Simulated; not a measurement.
A geometry from early in the relaxation of H2S on the (0001) surface of 4H silicon carbide (H on every top atom; a constructed slab, bottom: 1 H on 1 bottom sites), one in a cell of 33 Å², started at the site 'top H'.

Host crystal: 4H silicon carbide, with a band gap (PBE, scalar-relativistic without spin-orbit coupling).

```
CELL_PARAMETERS angstrom
      6.18818     0.00000     0.00000
     -3.09409     5.35912     0.00000
      0.00000     0.00000    30.00000
ATOMIC_POSITIONS crystal
  C  0.00000 0.00000 0.35699
  C  0.00000 0.50000 0.35699
  C  0.50000 0.00000 0.35699
  C  0.50000 0.50000 0.35699
  Si 0.33333 0.16667 0.37813
  Si 0.33333 0.66667 0.37813
  Si 0.83333 0.16667 0.37813
  Si 0.83333 0.66667 0.37813
  C  0.33333 0.16667 0.44144
  C  0.33333 0.66667 0.44144
  C  0.83333 0.16667 0.44144
  C  0.83333 0.66667 0.44144
  Si 0.00000 0.00000 0.46251
  Si 0.00000 0.50000 0.46251
  Si 0.50000 0.00000 0.46251
  Si 0.50000 0.50000 0.46251
  C  0.99959 0.99977 0.52539
  C  0.00002 0.50000 0.52555
  C  0.50023 0.99980 0.52539
  C  0.50024 0.50042 0.52539
  Si 0.16715 0.33287 0.54635
  Si 0.16714 0.83424 0.54635
  Si 0.66578 0.33289 0.54636
  Si 0.66668 0.83333 0.54652
  C  0.16768 0.33236 0.60938
  C  0.16766 0.83515 0.60941
  C  0.66498 0.33247 0.60940
  C  0.66671 0.83332 0.60999
  Si 0.00064 0.00030 0.63004
  Si 0.00018 0.49993 0.62869
  Si 0.49984 0.00036 0.63005
  Si 0.49974 0.49938 0.63012
  H  0.00000 0.00000 0.32024
  H  0.00000 0.50000 0.32024
  H  0.50000 0.00000 0.32024
  H  0.50000 0.50000 0.32024
  H  0.00039 0.00005 0.68036
  H  0.99832 0.49994 0.67870
  H  0.50012 0.00030 0.68036
  H  0.49975 0.49966 0.68036
  S  0.00001 0.50000 0.74982
  H  0.24125 0.68170 0.74037
  H  0.05974 0.31844 0.74034
```

Set-up: 43 atoms, 10.8 Å thick at the start with caps and adatoms under the adsorbate (thin: gaps and levels are the slab's own); mesh 4x4x1; 0.01 eV smearing; dipole correction on; one frame; no symmetry held; no spin, no spin-orbit, no U.

**Question.** Which of the free atoms feel forces over three tenths of the largest with PBE with D3(BJ) dispersion, and what are they? Held atoms (counted from 1): 1, 2, 3, 4, 5, 6, 7, 8, 9, 10, 11, 12, 13, 14, 15, 16, 33, 34, 35, 36.

**Answer.** 

```json
[
 {"atom": "S41", "Fx (eV/Å)": "0.90", "Fy": "0.00", "Fz": "0.85"},
 {"atom": "H38", "Fx (eV/Å)": "-0.02", "Fy": "0.00", "Fz": "-0.67"},
 {"atom": "H42", "Fx (eV/Å)": "-0.44", "Fy": "-0.35", "Fz": "0.12"},
 {"atom": "H43", "Fx (eV/Å)": "-0.44", "Fy": "0.35", "Fz": "0.12"}
]
```
